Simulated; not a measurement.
Amorphous Si$_{22}$O$_{22}$C$_{11}$N$_{11}$H$_{8}$, 74 atoms at 2.19 g/cm³, one PBE-relaxed geometry, zone centre. Methods: PBE, scalar-relativistic without spin-orbit coupling; r2SCAN, scalar-relativistic without spin-orbit coupling; HSE06, scalar-relativistic without spin-orbit coupling. Plane waves to 420 eV (r2SCAN 500 eV); exact exchange is cut at the cell's faces. In the spin-polarised cell the level spacing at the Fermi energy can part levels of unlike spin. The cell has an odd number of electrons. Its total moment came out at 1 μB in PBE and HSE06 but at 3 μB in r2SCAN, and other spin states were not compared.

Preparation: random packing, a CHGNet melt and quench, and a DFT relaxation. O and N atoms were pushed apart under 1.9 Å during the dynamics, to hinder bonds among them. The hot cell started wider than the set density and was brought back towards it in steps. It is the lowest in DFT energy of 2 quenches. It is a model cell: composition and starting density were chosen by hand, and all elements were melted together. No dispersion term was used. Its density started from a set value of 2.20 and ended at 2.19 g/cm³. Cooling (nominally 470 K/ps over its main leg) ran many orders faster than in experiment, which tends to leave more defects and strain. A cell of this size samples the disorder only roughly. Volume and shape were free in the relaxation.

The relaxation ran on the zone centre alone. At PBE the level spacing at the Fermi energy is 0.43 eV on a 2×2×2 Γ-centred mesh, and the spacing at the zone centre alone 0.53 eV.

Problem. What zone-centre spacing does r2SCAN give, roughly?

Solution. 0.74 eV (+0.21 eV against PBE). This is for the 3 μB state, so the difference mixes the change of functional with a change of spin state.

Problem. What zone-centre spacing does HSE06 give, roughly?

Solution. 1.20 eV (+0.67 eV against PBE).

The highest filled and the lowest empty state spread over these numbers of atoms (participation numbers): PBE: 11.3 and 9.7; r2SCAN: 8.7 and 9.7; HSE06: 8.1 and 7.8.
